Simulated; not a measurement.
Surface energy of the (10-12) surface of hcp Os in its 1x1 cell, outermost plane spacing 1.07 Å in the ideal cut, worked from total energies, which count from the potentials' own zero.

Method: r2SCAN, at the PBE geometry (plane waves to 500 eV, PAW).

Slab: 14 atoms, 10.7 Å thick at the start; k 14x6x1, smearing 0.1 eV, dipole-corrected; single point; on the structure that PBE left under its start's symmetry; no spin, no spin-orbit, no U.

```csv
quantity,value
"slab, Os14",-159558.1099 eV
"bulk cell, Os2, on the slab's in-plane mesh",-22795.2503 eV
area of one face,17.775 Å²
```

**Question.** What surface energy follows, as the mean over the slab's two faces?

**Answer.** the slab holds N = 7 bulk cells, so E(slab) − N·E(bulk) = 8.642 eV. Divided by 2A = 35.55 Å² this is 243.1 meV/Å², and with 1 eV/Å² = 16.02 J/m², γ = 3.89 J/m².
